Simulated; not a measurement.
A set of cells, compared by their Bader charge of Al.

Cell A: a supercell of 72 sites of SiC (4H, P6₃mc) with Al on a Si site (4 C at 1.98 Å); an odd number of electrons; spin state with PBE: no moments, k-point mesh 3×3×2.
```yaml
crystal:
  lattice:
    - [9.28236, 0.00000, 0.00000]
    - [-4.64118, 8.03876, 0.00000]
    - [0.00000, 0.00000, 10.12934]
  atoms:
    - { symbol: Si, position: [0.22188, 0.11043, 0.93805] }
    - { symbol: Si, position: [0.11199, 0.22214, 0.43820] }
    - { symbol: Si, position: [0.00014, 0.99986, 0.68783] }
    - { symbol: Si, position: [0.99991, 0.00009, 0.18833] }
    - { symbol: C, position: [0.22166, 0.11000, 0.75100] }
    - { symbol: C, position: [0.11136, 0.22235, 0.24984] }
    - { symbol: C, position: [0.99990, 0.00010, 0.50048] }
    - { symbol: C, position: [0.99996, 0.00004, 0.00099] }
    - { symbol: Si, position: [0.22229, 0.44448, 0.93744] }
    - { symbol: Si, position: [0.11199, 0.55652, 0.43820] }
    - { symbol: Si, position: [0.00030, 0.33348, 0.68771] }
    - { symbol: Si, position: [0.00034, 0.33350, 0.18823] }
    - { symbol: C, position: [0.22218, 0.44442, 0.74959] }
    - { symbol: C, position: [0.11136, 0.55568, 0.24984] }
    - { symbol: C, position: [0.00005, 0.33336, 0.50035] }
    - { symbol: C, position: [0.00008, 0.33337, 0.00055] }
    - { symbol: Si, position: [0.22188, 0.77812, 0.93805] }
    - { symbol: Si, position: [0.11111, 0.88889, 0.43808] }
    - { symbol: Si, position: [0.00014, 0.66696, 0.68783] }
    - { symbol: Si, position: [0.99991, 0.66648, 0.18833] }
    - { symbol: C, position: [0.22166, 0.77834, 0.75100] }
    - { symbol: C, position: [0.11111, 0.88889, 0.24998] }
    - { symbol: C, position: [0.99990, 0.66648, 0.50048] }
    - { symbol: C, position: [0.99996, 0.66659, 0.00099] }
    - { symbol: Si, position: [0.55551, 0.11109, 0.93813] }
    - { symbol: Si, position: [0.44348, 0.22214, 0.43820] }
    - { symbol: Si, position: [0.33304, 0.99986, 0.68783] }
    - { symbol: Si, position: [0.33352, 0.00009, 0.18833] }
    - { symbol: C, position: [0.55553, 0.11110, 0.74991] }
    - { symbol: C, position: [0.44432, 0.22235, 0.24984] }
    - { symbol: C, position: [0.33352, 0.00010, 0.50048] }
    - { symbol: C, position: [0.33341, 0.00004, 0.00099] }
    - { symbol: Si, position: [0.55552, 0.44448, 0.93744] }
    - { symbol: Al, position: [0.44444, 0.55556, 0.43671] }
    - { symbol: Si, position: [0.33276, 0.33218, 0.68741] }
    - { symbol: Si, position: [0.33394, 0.33454, 0.18672] }
    - { symbol: C, position: [0.55558, 0.44442, 0.74959] }
    - { symbol: C, position: [0.44444, 0.55556, 0.24109] }
    - { symbol: C, position: [0.32830, 0.32327, 0.50355] }
    - { symbol: C, position: [0.33278, 0.33222, 0.99909] }
    - { symbol: Si, position: [0.55552, 0.77771, 0.93744] }
    - { symbol: Si, position: [0.44348, 0.88801, 0.43820] }
    - { symbol: Si, position: [0.33276, 0.66724, 0.68741] }
    - { symbol: Si, position: [0.33394, 0.66606, 0.18672] }
    - { symbol: C, position: [0.55558, 0.77782, 0.74959] }
    - { symbol: C, position: [0.44432, 0.88864, 0.24984] }
    - { symbol: C, position: [0.32830, 0.67170, 0.50355] }
    - { symbol: C, position: [0.33278, 0.66722, 0.99909] }
    - { symbol: Si, position: [0.88891, 0.11109, 0.93813] }
    - { symbol: Si, position: [0.77778, 0.22222, 0.43783] }
    - { symbol: Si, position: [0.66652, 0.99970, 0.68771] }
    - { symbol: Si, position: [0.66650, 0.99966, 0.18823] }
    - { symbol: C, position: [0.88890, 0.11110, 0.74991] }
    - { symbol: C, position: [0.77778, 0.22222, 0.24979] }
    - { symbol: C, position: [0.66664, 0.99995, 0.50035] }
    - { symbol: C, position: [0.66663, 0.99992, 0.00055] }
    - { symbol: Si, position: [0.88891, 0.44449, 0.93813] }
    - { symbol: Si, position: [0.77786, 0.55652, 0.43820] }
    - { symbol: Si, position: [0.66652, 0.33348, 0.68771] }
    - { symbol: Si, position: [0.66650, 0.33350, 0.18823] }
    - { symbol: C, position: [0.88890, 0.44447, 0.74991] }
    - { symbol: C, position: [0.77765, 0.55568, 0.24984] }
    - { symbol: C, position: [0.66664, 0.33336, 0.50035] }
    - { symbol: C, position: [0.66663, 0.33337, 0.00055] }
    - { symbol: Si, position: [0.88957, 0.77812, 0.93805] }
    - { symbol: Si, position: [0.77786, 0.88801, 0.43820] }
    - { symbol: Si, position: [0.66782, 0.66724, 0.68741] }
    - { symbol: Si, position: [0.66546, 0.66606, 0.18672] }
    - { symbol: C, position: [0.89000, 0.77834, 0.75100] }
    - { symbol: C, position: [0.77765, 0.88864, 0.24984] }
    - { symbol: C, position: [0.67673, 0.67170, 0.50355] }
    - { symbol: C, position: [0.66778, 0.66722, 0.99909] }
```

Cell B: a supercell of 72 sites of SiC (4H, P6₃mc) with Al on a C site (4 Si at 2.21 Å); an odd number of electrons; spin state with PBE: net moment 0.7 μB a cell, k-point mesh 3×3×2.
```yaml
crystal:
  lattice:
    - [9.28236, 0.00000, 0.00000]
    - [-4.64118, 8.03876, 0.00000]
    - [0.00000, 0.00000, 10.12934]
  atoms:
    - { symbol: Si, position: [0.22212, 0.11202, 0.93894] }
    - { symbol: Si, position: [0.10657, 0.21995, 0.43402] }
    - { symbol: Si, position: [0.99981, 0.00019, 0.68780] }
    - { symbol: Si, position: [0.99971, 0.00029, 0.18655] }
    - { symbol: C, position: [0.21756, 0.10586, 0.75059] }
    - { symbol: C, position: [0.10661, 0.21997, 0.24962] }
    - { symbol: C, position: [0.99999, 0.00001, 0.50047] }
    - { symbol: C, position: [0.00002, 0.99998, 0.00004] }
    - { symbol: Si, position: [0.22212, 0.44343, 0.93894] }
    - { symbol: Si, position: [0.11101, 0.55536, 0.43750] }
    - { symbol: Si, position: [0.99981, 0.33296, 0.68780] }
    - { symbol: Si, position: [0.99971, 0.33276, 0.18655] }
    - { symbol: C, position: [0.21756, 0.44504, 0.75059] }
    - { symbol: C, position: [0.11096, 0.55525, 0.24933] }
    - { symbol: C, position: [0.99999, 0.33330, 0.50047] }
    - { symbol: C, position: [0.00002, 0.33337, 0.00004] }
    - { symbol: Si, position: [0.22222, 0.77778, 0.93724] }
    - { symbol: Si, position: [0.11101, 0.88899, 0.43750] }
    - { symbol: Si, position: [0.00005, 0.66669, 0.68795] }
    - { symbol: Si, position: [0.99994, 0.66663, 0.18744] }
    - { symbol: C, position: [0.22222, 0.77778, 0.74949] }
    - { symbol: C, position: [0.11096, 0.88904, 0.24933] }
    - { symbol: C, position: [0.00015, 0.66674, 0.50076] }
    - { symbol: C, position: [0.99971, 0.66652, 0.99970] }
    - { symbol: Si, position: [0.55657, 0.11202, 0.93894] }
    - { symbol: Si, position: [0.44372, 0.22077, 0.43685] }
    - { symbol: Si, position: [0.33331, 0.99995, 0.68795] }
    - { symbol: Si, position: [0.33337, 0.00006, 0.18744] }
    - { symbol: C, position: [0.55496, 0.10586, 0.75059] }
    - { symbol: C, position: [0.44400, 0.22133, 0.25028] }
    - { symbol: C, position: [0.33326, 0.99985, 0.50076] }
    - { symbol: C, position: [0.33348, 0.00029, 0.99970] }
    - { symbol: Si, position: [0.55556, 0.44444, 0.97190] }
    - { symbol: Si, position: [0.44372, 0.55628, 0.43685] }
    - { symbol: Si, position: [0.29897, 0.31615, 0.67385] }
    - { symbol: Si, position: [0.32925, 0.33129, 0.19317] }
    - { symbol: Al, position: [0.55556, 0.44444, 0.75398] }
    - { symbol: C, position: [0.44400, 0.55600, 0.25028] }
    - { symbol: C, position: [0.32758, 0.33045, 0.49095] }
    - { symbol: C, position: [0.32602, 0.32968, 0.00966] }
    - { symbol: Si, position: [0.55657, 0.77788, 0.93894] }
    - { symbol: Si, position: [0.44464, 0.88899, 0.43750] }
    - { symbol: Si, position: [0.33331, 0.66669, 0.68795] }
    - { symbol: Si, position: [0.33337, 0.66663, 0.18744] }
    - { symbol: C, position: [0.55496, 0.78244, 0.75059] }
    - { symbol: C, position: [0.44475, 0.88904, 0.24933] }
    - { symbol: C, position: [0.33326, 0.66674, 0.50076] }
    - { symbol: C, position: [0.33348, 0.66652, 0.99970] }
    - { symbol: Si, position: [0.88889, 0.11111, 0.93820] }
    - { symbol: Si, position: [0.78005, 0.21995, 0.43402] }
    - { symbol: Si, position: [0.66704, 0.00019, 0.68780] }
    - { symbol: Si, position: [0.66724, 0.00029, 0.18655] }
    - { symbol: C, position: [0.88889, 0.11111, 0.74992] }
    - { symbol: C, position: [0.78003, 0.21997, 0.24962] }
    - { symbol: C, position: [0.66670, 0.00001, 0.50047] }
    - { symbol: C, position: [0.66663, 0.99998, 0.00004] }
    - { symbol: Si, position: [0.88798, 0.44343, 0.93894] }
    - { symbol: Si, position: [0.77923, 0.55628, 0.43685] }
    - { symbol: Si, position: [0.68385, 0.31615, 0.67385] }
    - { symbol: Si, position: [0.66871, 0.33129, 0.19317] }
    - { symbol: C, position: [0.89414, 0.44504, 0.75059] }
    - { symbol: C, position: [0.77867, 0.55600, 0.25028] }
    - { symbol: C, position: [0.66955, 0.33045, 0.49095] }
    - { symbol: C, position: [0.67032, 0.32968, 0.00966] }
    - { symbol: Si, position: [0.88798, 0.77788, 0.93894] }
    - { symbol: Si, position: [0.78005, 0.89343, 0.43402] }
    - { symbol: Si, position: [0.68385, 0.70103, 0.67385] }
    - { symbol: Si, position: [0.66871, 0.67075, 0.19317] }
    - { symbol: C, position: [0.89414, 0.78244, 0.75059] }
    - { symbol: C, position: [0.78003, 0.89339, 0.24962] }
    - { symbol: C, position: [0.66955, 0.67242, 0.49095] }
    - { symbol: C, position: [0.67032, 0.67398, 0.00966] }
```

Cell C: a supercell of 72 sites of SiC (4H, P6₃mc) with Al off the lattice sites (3 C at 1.93 Å and 6 Si at 2.31–2.40 Å); an odd number of electrons; spin state with PBE: no moments, k-point mesh 3×3×2.
```yaml
crystal:
  lattice:
    - [9.28236, 0.00000, 0.00000]
    - [-4.64118, 8.03876, 0.00000]
    - [0.00000, 0.00000, 10.12934]
  atoms:
    - { symbol: Si, position: [0.22100, 0.10893, 0.93668] }
    - { symbol: Si, position: [0.10999, 0.22164, 0.43975] }
    - { symbol: Si, position: [0.99984, 0.00014, 0.68734] }
    - { symbol: Si, position: [0.00022, 0.99976, 0.18708] }
    - { symbol: C, position: [0.22183, 0.10998, 0.74988] }
    - { symbol: C, position: [0.10695, 0.22012, 0.25088] }
    - { symbol: C, position: [0.00021, 0.99978, 0.50009] }
    - { symbol: C, position: [0.99993, 0.00005, 0.00034] }
    - { symbol: Si, position: [0.22100, 0.44537, 0.93668] }
    - { symbol: Si, position: [0.11075, 0.55481, 0.43878] }
    - { symbol: Si, position: [0.99984, 0.33300, 0.68734] }
    - { symbol: Si, position: [0.00022, 0.33376, 0.18708] }
    - { symbol: C, position: [0.22183, 0.44514, 0.74988] }
    - { symbol: C, position: [0.11091, 0.55513, 0.25077] }
    - { symbol: C, position: [0.00021, 0.33372, 0.50009] }
    - { symbol: C, position: [0.99993, 0.33318, 0.00034] }
    - { symbol: Si, position: [0.22222, 0.77776, 0.93986] }
    - { symbol: Si, position: [0.11075, 0.88923, 0.43878] }
    - { symbol: Si, position: [0.00203, 0.66766, 0.69113] }
    - { symbol: Si, position: [0.00350, 0.66839, 0.18674] }
    - { symbol: C, position: [0.22222, 0.77776, 0.75343] }
    - { symbol: C, position: [0.11091, 0.88907, 0.25077] }
    - { symbol: C, position: [0.00723, 0.67026, 0.50396] }
    - { symbol: C, position: [0.99969, 0.66649, 0.00090] }
    - { symbol: Si, position: [0.55462, 0.10893, 0.93668] }
    - { symbol: Si, position: [0.43879, 0.21089, 0.45177] }
    - { symbol: Si, position: [0.33232, 0.99795, 0.69113] }
    - { symbol: Si, position: [0.33159, 0.99649, 0.18674] }
    - { symbol: C, position: [0.55485, 0.10998, 0.74988] }
    - { symbol: C, position: [0.44366, 0.22064, 0.24991] }
    - { symbol: C, position: [0.32972, 0.99275, 0.50396] }
    - { symbol: C, position: [0.33349, 0.00029, 0.00090] }
    - { symbol: Si, position: [0.55556, 0.44442, 0.93685] }
    - { symbol: Si, position: [0.43879, 0.56119, 0.45177] }
    - { symbol: Si, position: [0.33167, 0.33248, 0.68991] }
    - { symbol: Si, position: [0.31590, 0.32459, 0.17761] }
    - { symbol: C, position: [0.55556, 0.44442, 0.74974] }
    - { symbol: C, position: [0.44366, 0.55632, 0.24991] }
    - { symbol: C, position: [0.33043, 0.33186, 0.50240] }
    - { symbol: C, position: [0.33205, 0.33267, 0.99634] }
    - { symbol: Si, position: [0.55462, 0.77898, 0.93668] }
    - { symbol: Si, position: [0.44517, 0.88923, 0.43878] }
    - { symbol: Si, position: [0.33232, 0.66766, 0.69113] }
    - { symbol: Si, position: [0.33159, 0.66839, 0.18674] }
    - { symbol: C, position: [0.55485, 0.77816, 0.74988] }
    - { symbol: C, position: [0.44486, 0.88907, 0.25077] }
    - { symbol: C, position: [0.32972, 0.67026, 0.50396] }
    - { symbol: C, position: [0.33349, 0.66649, 0.00090] }
    - { symbol: Si, position: [0.88889, 0.11109, 0.93743] }
    - { symbol: Si, position: [0.77834, 0.22164, 0.43975] }
    - { symbol: Si, position: [0.66699, 0.00014, 0.68734] }
    - { symbol: Si, position: [0.66623, 0.99976, 0.18708] }
    - { symbol: C, position: [0.88889, 0.11109, 0.74952] }
    - { symbol: C, position: [0.77986, 0.22012, 0.25088] }
    - { symbol: C, position: [0.66626, 0.99978, 0.50009] }
    - { symbol: C, position: [0.66681, 0.00005, 0.00034] }
    - { symbol: Si, position: [0.89105, 0.44537, 0.93668] }
    - { symbol: Si, position: [0.78909, 0.56119, 0.45177] }
    - { symbol: Si, position: [0.66750, 0.33248, 0.68991] }
    - { symbol: Si, position: [0.67539, 0.32459, 0.17761] }
    - { symbol: C, position: [0.89000, 0.44514, 0.74988] }
    - { symbol: C, position: [0.77935, 0.55632, 0.24991] }
    - { symbol: C, position: [0.66812, 0.33186, 0.50240] }
    - { symbol: C, position: [0.66731, 0.33267, 0.99634] }
    - { symbol: Si, position: [0.89105, 0.77898, 0.93668] }
    - { symbol: Si, position: [0.77834, 0.88999, 0.43975] }
    - { symbol: Si, position: [0.66750, 0.66832, 0.68991] }
    - { symbol: Si, position: [0.67539, 0.68409, 0.17761] }
    - { symbol: C, position: [0.89000, 0.77816, 0.74988] }
    - { symbol: C, position: [0.77986, 0.89303, 0.25088] }
    - { symbol: C, position: [0.66812, 0.66956, 0.50240] }
    - { symbol: C, position: [0.66731, 0.66793, 0.99634] }
    - { symbol: Al, position: [0.55556, 0.44442, 0.31807] }
```

Computed with an electronic-structure code (plane waves, PAW), the program's default PAW set, cutoff 420 eV. The structures are at rest with PBE, within the held lattices. Neutral cells; Fermi-Dirac smearing of at most 0.05 eV in the solids, energies taken to zero width. Larger cells are relaxed from a start prepared with the learned potential CHGNet, on a coarser mesh till forces fall under 0.03 eV/Å, which some starts already meet. No structure search was made; lower ones may exist. Spin states are those reached from the starting moments, not proven ground states. Values are for these cell sizes. A dispersion term ran beside these levels; it doesn't touch the electrons. Electrons of density maxima off the nuclei are shared among the atoms. Mean over the atoms, with the range where they differ; positive means electrons lost.

**Question.** Predict the Bader charge of Al (e) of each cell with PBE.

**Answer.** 
```json
[
 {"cell": "A", "PBE": "2.32"},
 {"cell": "B", "PBE": "1.89"},
 {"cell": "C", "PBE": "2.16"}
]
```

With PBE the value is lowest for B and highest for A.

The program is an electronic-structure code.
